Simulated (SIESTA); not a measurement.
A user runs SIESTA on a sheet of HfS2 (3 atoms in the cell) and asks whether the run is sound. The aim is a self-consistent single point with DFT, GGA PBE, numerical atomic orbitals DZP, PseudoDojo PBE standard norm-conserving potentials (rewritten from UPF to PSML).

Cell that was meant: a = 3.6134 Å, b = 3.6134 Å, c = 16.9379 Å, α = 90.00°, β = 90.00°, γ = 120.00°.

Part of the input:

```
    -0.500000138    0.866025318    0.000000000
     0.000000000    0.000000000    4.687491023
%endblock LatticeVectors
AtomicCoordinatesFormat      Fractional
%block AtomicCoordinatesAndAtomicSpecies
    -0.004361406   -0.014532567    8.478138350  1
     0.003716076    2.101536199    9.933630410  2
```

Output, abridged:

```
reinit: Reading from file input.fdf

reinit: System Name: HfS2
reinit: System Label: HfS2

   [... lines left out ...]

outcell: Cell vector modules (Ang)   :    3.613429    3.613429   16.937916
outcell: Cell angles (23,13,12) (deg):     90.0000     90.0000    120.0000
outcell: Cell volume (Ang**3)        :    191.5268
new_DM -- step:     1
Initializing Density Matrix...

Attempting to read DM from file... Failed...
DM filled with atomic data:

InitMesh: MESH = 36 x 36 x 192 = 248832
InitMesh: Mesh cutoff (required, used) =   350.000   355.128 Ry

stepf: Methfessel-Paxton step function
       Using Hermite-Gauss polynomials of order  1
        iscf     Eharris(eV)        E_KS(eV)     FreeEng(eV)     dDmax    Ef(eV) dHmax(eV)
   scf:    1    -1897.635390    -2034.525567    -2034.516538  1.238240 -2.001515 49.907664
   scf:    2     4395.023453     -135.847337     -135.843896  1.887224 -5.301897257.768812
   scf:    3    -2687.001011    -2020.705420    -2020.714053  1.337114 -2.304977 47.429159
   scf:    4    -1974.654705    -1998.375249    -1998.381129  0.146396 -2.923691 54.537818
   scf:    5    -2023.961086    -2011.390714    -2011.400561  0.106365 -2.332024 50.178377
   [... 20 lines left out ...]
   scf:   26    -2097.628364    -2097.628347    -2097.663074  0.000148 -2.722297  0.003384
   scf:   27    -2097.628383    -2097.628365    -2097.663074  0.000140 -2.722359  0.001536
   scf:   28    -2097.628371    -2097.628368    -2097.663074  0.000117 -2.722380  0.001356
   scf:   29    -2097.628364    -2097.628366    -2097.663074  0.000025 -2.722372  0.000907
SCF Convergence by DM+H criterion
max |DM_out - DM_in|         :     0.0000246561
max |H_out - H_in|      (eV) :     0.0009065529
SCF cycle converged after 29 iterations

Using DM_out to compute the final energy and forces

siesta: E_KS(eV) =            -2097.6284

siesta: E_KS - E_eggbox =     -2097.6284

siesta: Atomic forces (eV/Ang):
     1    0.000598    0.000527   -0.000021
     2   73.441702   22.252108 -124.779878
     3  -73.442968  -22.251321  124.779089
   Tot   -0.000669    0.001314   -0.000810
   Max  124.779878
   Res   69.055268    sqrt( Sum f_i^2 / 3N )
   Max  124.779878    constrained

Stress tensor Voigt[x,y,z,yz,xz,xy] (kbar):     -304.69       38.13    -1086.60      193.76      639.54     -122.92
(Free)E + p*V (eV/cell)    -2043.7432
   [... lines left out ...]
siesta: FreeEng =     -2097.663074
siesta: Cell volume =        191.526827 Ang**3
siesta:         451.05526391      19289.85244850  kBar
   [... lines left out ...]
              0.065   0.168   0.157   0.074   0.079
   3  5.998   1.253   0.361   0.984   1.090   0.916   0.282   0.239   0.329
              0.065   0.168   0.157   0.074   0.079

mulliken: Qtot =       24.000

Mulliken Atomic Populations:
Atom #   charge [q] valence [e]  Species
     1    -0.004551   12.004551  Hf
     2     0.002366    5.997634  S
     3     0.002185    5.997815  S
 Total     0.000000
```

Question: Is this run sound? If not, what is wrong?

Answer: The run is not sound. The fault is fractional and Cartesian coordinates mixed up. The same three numbers mean different points as fractional and as Cartesian coordinates. To fix it, make label and numbers agree, by changing either. The run converged in 29 iterations without an error; against the sound input the free energy goes up by 13.1 eV/atom, the largest force goes from 0.259 to 146.5 eV/Å and no clean gap remains on the mesh (levels overlap or are partly filled), against 0.99 eV before.

An input that runs soundly differs in these lines (not the only fix; some lines may just follow from the change or write a value another way):
```diff
-AtomicCoordinatesFormat      Fractional
+AtomicCoordinatesFormat      Ang
```

With that input, the run converged in 10 iterations: free energy E − TS -2136.9076 eV; top of the valence band (on the code's own zero) -5.37 eV; gap on the k-point mesh 0.99 eV; pressure averaged over the cell with its vacuum 0.10 GPa; largest force (vector length) 0.259 eV/Å (DFT, GGA PBE, numerical atomic orbitals DZP, PseudoDojo PBE standard norm-conserving potentials (rewritten from UPF to PSML)).

On the sound input: the starting cell was generated: these elements placed on a structure prototype, without a prior relaxation; it need not be a known phase or ordering of this composition. Its atoms were displaced at random. Spin-orbit coupling is off. Values carry the incompleteness of an atom-centred basis.
